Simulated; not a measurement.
Results of r²SCAN (PAW) for 1T (CdI2-type) PtTe2.

Run with plane-wave cutoff 600 eV, 18×18×10 k mesh (along the axes of the cell as run), Fermi–Dirac smearing 0.05 eV, scalar-relativistic PAW data made under PBE.

Starting structure:

```
PtTe2
1.0
    4.03000     0.00000     0.00000
   -2.01500     3.49008     0.00000
    0.00000     0.00000     5.22000
Te Pt
2 1
Cartesian
  0.00000   2.32672   1.32588
  2.01500   1.16336   3.89412
  0.00000   0.00000   0.00000
```

### Question
Into what structure does the relaxation of cell and atoms lead at this level, with the symmetry of the start kept?

### Answer
The volume rises by 6.4 %; final space group P-3m1.
```
PtTe2
1.0
    4.04721     0.00000     0.00000
   -2.02361     3.50499     0.00000
    0.00000     0.00000     5.50589
Te Pt
2 1
Direct
  0.33333   0.66667   0.24807
  0.66667   0.33333   0.75193
  0.00000   0.00000   0.00000
```

Note: the cell comes from a level without a dispersion term, which matters for the spacing of layers, chains or molecules.

The program is an electronic-structure code.
